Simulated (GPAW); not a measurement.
Sensitivity of a calculation on SrO (Fm-3m, 2 atoms in the cell) to its settings

```
CELL_PARAMETERS angstrom
      0.00000     2.55769     2.55769
      2.55769     0.00000     2.55769
      2.55769     2.55769     0.00000
ATOMIC_POSITIONS crystal
  Sr 0.50000 0.50000 0.50000
  O  0.00000 0.00000 0.00000
```

Base run A: PBE, GPAW PAW datasets PBE (gpaw-data 1.0.1) run with GPAW 25.7.0, self-consistent single point.

Its settings: mode = pw; ecut = 900 eV; xc = PBE; kpts = 6 6 6; mesh shift (steps) = 0 0 0; occupations.name = fixed-uniform; nbands = -8; convergence.density = 1e-05 e/electron; convergence.bands = -6; symmetry.symmorphic = false; symmetry.tolerance = 0.0005; maxiter = 150.

The starting cell comes from a database of computed structures (which also holds hypothetical and non-ambient phases and stackings), without a prior relaxation at this level. Its lattice was rescaled by a random factor within 2.5 % of one.

ΔF is the free energy per atom less that of run A. A dash stands where there is no value to compare (another energy zero or no entropy term, no result, no spin, no clean gap, or a mesh too coarse for one). Absolute energies have different zeros for different potentials, functionals, Hubbard and dispersion terms and are not compared across them.

Runs C sample the zone with one or two k-points, far too few for so small a cell.

Run A gave: k-points 16.

Runs:
- B: kpts: 6 6 6 → 4 4 4
- C: kpts: 6 6 6 → 1 1 1
- D: symmetry.symmorphic: false → default; symmetry.tolerance: 0.0005 → default; symmetry: default → off
- E: symmetry.symmorphic: false → default
- F: dispersion: default → d3bj [PBE-D3(BJ)]
- G: xc: PBE → LDA; occupations.name: fixed-uniform → fermi-dirac; nbands: -8 → -16; convergence.bands: -6 → -2; occupations.width: default → 0 eV; spin_orbit: default → non-self-consistent (soc_eigenstates); potentials: GPAW PAW datasets PBE → GPAW PAW datasets LDA [LDA (Perdew-Wang 92), then spin-orbit coupling non-self-consistently]
- H: nbands: -8 → -2; convergence.bands: -6 → default
- I: convergence.density: 1e-05 e/electron → 1e-07 e/electron; convergence.energy: default → 6e-12 eV/electron; convergence.eigenstates: default → 6e-16
- J: xc: PBE → M06-L [M06-L]
- K: convergence.bands: -6 → all
- L: mixer.beta: default → 0.05; mixer.weight: default → 200

**Question.** What does run B change against A?

**Answer.** The free energy goes up by 1.6 meV/atom and the gap on the mesh hardly changes (3.356 to 3.350 eV).

**Question.** What does run J change against A?

**Answer.** The gap on the mesh goes from 3.356 to 3.222 eV.

```csv
run,ΔF (meV/atom),k-points
A,0.00,16
B,1.60,8
C,3754.4,1
D,0.00,216
E,0.00,16
F,–,16
G,–,16
H,0.00,16
I,0.00,16
J,–,16
K,0.00,16
L,0.00,16
```
